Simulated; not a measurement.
A bare Cu wire along [110], 9 atoms a period, relaxed period 2.477 Å, atoms relaxed at each strain.

```
strain  energy (meV a period)  axial force (nN)
------  ---------------------  ----------------
-0.015                  +19.5             -1.75
+0.015                  +17.2             +1.45
```

Level of theory: PBE (plane waves to 420 eV, PAW). Mesh 1×1×24. No spin polarisation. Periodic along z alone, with about 11 Å of vacuum beside it. An idealised model, cut from the bulk lattice. Symmetry and one short period hold its shape; lower forms weren't sought. Buckling under compression is shut out by symmetry and the short period. Energies are free energies at a Fermi–Dirac width of 0.05 eV, from the unstrained cell.

Largest distance between nuclei across the axis 7.1 Å.

Problem. Work out the axial stiffness dF/dε in two ways, and what it means for a modulus.

Solution. From the forces: (+1.45 − (-1.75))/0.030 = 107 nN. From the energies: (E₊ + E₋)/(ε² c) = 0.0367 eV/(0.015² × 2.477 Å) = 65.9 eV/Å = 106 nN. The two agree to within 1 %. A modulus needs an area, which is a convention at this size: a disc as wide as the nuclei (7.1 Å) gives 270 GPa, one 2.5 Å wider 148 GPa.
